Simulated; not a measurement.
Worked example: self-consistent single point of SbS2 (P1, 6 atoms in the cell) in the unnamed code.

Computed with PBEsol with spin-orbit coupling, PAW files made with PBE (plane waves; the unnamed code).

```
CELL_PARAMETERS angstrom
     -3.03071     3.03071     5.79760
      3.03071    -3.03071     5.79760
      3.03071     3.03071    -5.79760
ATOMIC_POSITIONS crystal
  Sb 0.75493 0.25121 0.51019
  Sb 0.00629 0.00428 0.02124
  S  0.88485 0.91147 0.53717
  S  0.08768 0.61886 0.93936
  S  0.35125 0.33573 0.45416
  S  0.66499 0.12844 0.03788
```

Reference input (self-consistent single point, DFT, PBEsol, plane waves, PAW files made with PBE): kpoints.mp_grid.grid = 3 3 4; hamiltonian.xc = pbesol; hamiltonian.pseudopotentials = {kind: paw} (the program's default PAW files); scf.occupations.method = gaussian; scf.occupations.width = 0.0073 Ry. This run's input differs from it in these lines:

Unnamed-code input:
```diff
@@ -17,3 +17,6 @@
   xc: pbesol
-  pseudopotentials: { paw: { folder: ./paw }, kind: paw }
+  pseudopotentials: { paw: { folder: ./paw }, kind: paw_fr }
+magnetization:
+  noncollinear: true
+  spin_orbit: true
 scf:
```

The program printed (abridged):

```
SCF iter   1: F=—  HF=-16359.911340 eV  |F-HF|=—  |Δ(HF+E_count)|=         —  Δρ=2.60e-2  dr2=1.80e0  dr2_m=0.00e0 (ungated)  ethr=3.10e-3  |M|=0.00e0 ∫|m|=0.00e0 μB  |m|>n=0.0e0 m-floor=0.0e0 τ_xc=0.0e0  β_m=0.30  ⟨swp⟩=11.3  Hψ=7255  notcnv=0
all-band conjugate gradients solve this SCF's bands
preconditioner: auto → Kerker (q_TF=auto, 2.170 Å⁻¹)
spin=Noncollinear: Kerker preconditioning applied to the charge; magnetization (m_x, m_y, m_z) channels mix plain (no charge-response kernel on spin).
   [... lines left out ...]
SCF iter  10: F=—  HF=-16359.395150 eV  |F-HF|=—  |Δ(HF+E_count)|=   6.16e-7  Δρ=5.50e-6  dr2=1.91e-7  dr2_m=0.00e0 (ungated)  ethr=1.66e-9  |M|=0.00e0 ∫|m|=0.00e0 μB  |m|>n=0.0e0 m-floor=0.0e0 τ_xc=0.0e0  β_m=1.00  ⟨swp⟩=2.7  Hψ=2168  notcnv=0  defer=90
SCF iter  11: F=-16359.395150 eV  HF=-16359.395150 eV  |F-HF|=4.68e-8  |Δ(HF+E_count)|=   2.93e-7  Δρ=2.20e-6  dr2=2.68e-8  dr2_m=0.00e0 (ungated)  ethr=1.85e-10  |M|=0.00e0 ∫|m|=0.00e0 μB  |m|>n=0.0e0 m-floor=0.0e0 τ_xc=0.0e0  ⟨swp⟩=13.6  Hψ=5954  notcnv=0
SCF 1 converged in 11 iterations: F = -16359.395150 eV  dr2 = 2.68e-8
Magnetization: |M| = 0.0000 μB,  M = (+0.0000, +0.0000, +0.0000) μB
Absolute magnetization: 0.0000 μB (∫|m|)
  site 0: m = (+0.0000, +0.0000, +0.0000) μB, |m| = 0.0000 μB  (R = 1.00 Å)
  site 1: m = (+0.0000, +0.0000, +0.0000) μB, |m| = 0.0000 μB  (R = 0.96 Å)
  site 2: m = (+0.0000, +0.0000, +0.0000) μB, |m| = 0.0000 μB  (R = 1.01 Å)
  site 3: m = (+0.0000, +0.0000, +0.0000) μB, |m| = 0.0000 μB  (R = 0.99 Å)
  site 4: m = (+0.0000, +0.0000, +0.0000) μB, |m| = 0.0000 μB  (R = 0.96 Å)
  site 5: m = (+0.0000, +0.0000, +0.0000) μB, |m| = 0.0000 μB  (R = 1.00 Å)
Free energy (F): -16359.395150 eV
Internal energy: -16359.383240 eV  (E = F + TS)
E sigma→0 (E₀):  -16359.389195 eV
Entropy (-TS):   -0.011910 eV (-1.985 meV/atom)
Fermi energy:    3.181503 eV
   [... lines left out ...]
  atom   6  S     -0.31718644     0.13233853     0.03086219
--- Stress (GPa, compression-positive) ---
        0.832074       0.257193       0.857460
        0.257193       0.809079       1.467689
        0.857460       1.467688       0.670713
  P = ⅓ Tr σ = 0.7706 GPa (7.706 kbar)
  The stress holds the Pulay correction. Without it, at fixed plane waves, as pw.x and ABINIT print it: P = 0.7526 GPa
```

The run converged in 11 iterations. It was held non-magnetic (no starting moments, exchange–correlation magnetic field fixed at zero), so the zero moments are imposed and don't show that a magnetic state was ruled out. Against the reference run the pressure hardly changes (0.76 to 0.77 GPa) and the largest force moves little (1.213 to 1.209 eV/Å).

The starting cell comes from a database of computed structures (which also holds hypothetical and non-ambient phases and stackings), without a prior relaxation at this level. Its atoms were displaced at random from the sites of space group no. 122. Forces in this geometry exceed 1 eV/Å. The unnamed code's pressure includes its estimate of the finite-basis (Pulay) stress. The run gives no clean gap (levels at the Fermi energy touch, overlap or are partly filled at this smearing), which alone does not show that the compound is a metal.

Cost on one core of a shared machine: roughly 40 s.
